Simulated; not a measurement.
Ga$_{2}$Pt (Fm-3m), the quasi-harmonic free energy with PBEsol density-functional theory (plane waves, PAW). The cell is a database entry relaxed within its symmetry; it need not be the phase found at ambient conditions. Spin-orbit coupling is not included.

```
T (K)  α_L (10⁻⁶/K)  C_P (J/mol/K)  bulk modulus B_T (GPa)     γ
-----  ------------  -------------  ----------------------  ----
250            12.2           72.8                       ?  1.93
300               ?           74.6                     117  1.96
350            13.6           75.9                     114  2.00
450            14.8           78.0                     109  2.06
650            17.5           81.8                    98.4  2.18
750            19.0           84.0                    93.2  2.24
900            21.6           87.7                    85.3  2.33
1000           23.5           90.6                    80.1  2.38
```

Problem. Fill in the missing entries.

Solution. 
- 250, bulk modulus B_T (GPa): 120
- 300, α_L (10⁻⁶/K): 12.9

Whether this phase is the stable one at each condition was not tested.

The program is a quantum-chemistry and plane-wave code.
